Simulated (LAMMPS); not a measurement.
Consider Fe (bcc), a cell 113 Å long along the (001) normal (6318 atoms) with 49 % of it melted and the whole then held at 1270 K and zero normal pressure in molecular dynamics.

Level of theory: classical MD, pair style meam, file AlSiMgCuFe.meam, run in LAMMPS.

The interface speed (growth positive) is 129 ± 6 m/s, the direction comes out as the crystal grows and the cost is very roughly 30 core-minutes.

Potential: file AlSiMgCuFe.meam of the LAMMPS distribution; its header cites Jelinek, Groh, Horstemeyer, Houze, Kim, Wagner, Moitra and Baskes, Phys Rev B, 85, 245102 (2012).

Caution: in nature this polymorph isn't the stable one over the whole range of temperature at this pressure, and short runs keep a crystal in its starting form.

Errors shown are sampling errors alone.
